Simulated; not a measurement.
# Converging the plane-wave cutoff: LuAu2 (I4mm, 3 atoms in the cell)

```yaml
crystal:
  lattice:
    - [-1.83158, 1.83158, 4.47095]
    - [1.83158, -1.83158, 4.47095]
    - [1.83158, 1.83158, -4.47095]
  atoms:
    - { symbol: Lu, position: [0.00559, 0.00559, 0.00000] }
    - { symbol: Au, position: [0.66394, 0.66394, 0.00000] }
    - { symbol: Au, position: [0.33606, 0.33606, 0.00000] }
```

Method: LDA (PW92), default PAW files made with PBE (plane waves).

Base settings: basis.ecutwfc = 420 eV; kpoints.mp_grid.grid = 9 9 9; hamiltonian.xc = lda; hamiltonian.pseudopotentials = {kind: paw} (the program's default PAW files); scf.occupations.method = gaussian; scf.occupations.width = 0.1 eV.

The second cell is the first with its lattice scaled by 0.98.

The mesh stays at the base's, so the ladder's end is converged at best in this setting alone.

The first pressure column holds the program's estimate of the finite-basis (Pulay) stress, which hides part of the cutoff error; the other is without it.

Only quantities that move along the ladder and can be compared are tabulated.

The count of work is k-points × plane waves × bands × iterations; it is no time. 

The starting cell comes from a database of computed structures (which also holds hypothetical and non-ambient phases and stackings), without a prior relaxation at this level. Its lattice was rescaled by up to half a per cent. One atom was moved a little off its site on purpose. In the base run, with a pressure of about -8 GPa the cell is away from its equilibrium volume at this level.

Steps (basis.ecutwfc): 145 eV; 170 eV; 190 eV; 210 eV; 230 eV; 250 eV; 295 eV; 335 eV; 380 eV; 420 eV; 460 eV; 505 eV; 565 eV; 630 eV; 735 eV; 840 eV; 1010 eV.

Q: What is the coarsest basis.ecutwfc that holds the forces within 0.02 eV/Å of the last step, with all finer ones?

A: 295 eV, at 0.16 of the last step's count of work; the step before is off by 0.26 eV/Å.

Q: What is the coarsest basis.ecutwfc that holds the energy of the compressed cell less the first within 2 meV/atom of the last step, with all finer ones?

A: 295 eV, at 0.16 of the last step's count of work; the step before is off by 19 meV/atom.

Q: What is the coarsest basis.ecutwfc that holds the pressure without the Pulay estimate within 0.5 GPa of the last step, with all finer ones?

A: 380 eV, at 0.26 of the last step's count of work; the step before is off by 1.4 GPa.

```tsv
basis.ecutwfc	free energy less the last step's (meV/atom)	energy of the compressed cell less the first (meV/atom)	pressure (GPa)	pressure without the Pulay estimate (GPa)	largest difference of a force vector from the last step's (eV/Å)	count of work / last
145 eV	57670.49	-178.84	-22.31	-1478.83	1.446	0.067
170 eV	25872.10	-244.88	-18.40	-788.50	0.833	0.091
190 eV	13174.68	-37.98	-2.84	-471.23	0.420	0.099
210 eV	6362.10	-24.79	-1.81	-274.36	0.362	0.13
230 eV	2842.72	3.40	-2.90	-150.97	0.128	0.12
250 eV	1173.03	-14.94	-4.95	-78.18	0.260	0.14
295 eV	124.24	-34.46	-8.14	-18.41	0.014	0.16
335 eV	14.30	-33.88	-7.95	-9.32	0.004	0.22
380 eV	2.44	-33.75	-7.94	-8.04	0.000	0.26
420 eV	1.37	-33.83	-7.95	-7.99	0.000	0.27
460 eV	0.76	-33.84	-7.95	-7.98	0.000	0.34
505 eV	0.42	-33.81	-7.95	-7.96	0.000	0.40
565 eV	0.26	-33.82	-7.95	-7.95	0.000	0.47
630 eV	0.15	-33.83	-7.95	-7.95	0.000	0.56
735 eV	0.07	-33.83	-7.95	-7.95	0.000	0.71
840 eV	0.03	-33.83	-7.95	-7.95	0.000	0.77
1010 eV	0.00	-33.83	-7.95	-7.95	0.000	1.0
```

The energy difference between the two cells stays within 1 meV/atom of the last step's from 295 eV on, the total only from 460 eV on: much of the error is common to both cells and cancels.

At the lowest cutoff the pressure without the Pulay estimate lies 1470 GPa under the last step's, the usual sign of Pulay stress in an incomplete plane-wave basis.

Keys are those of the program.
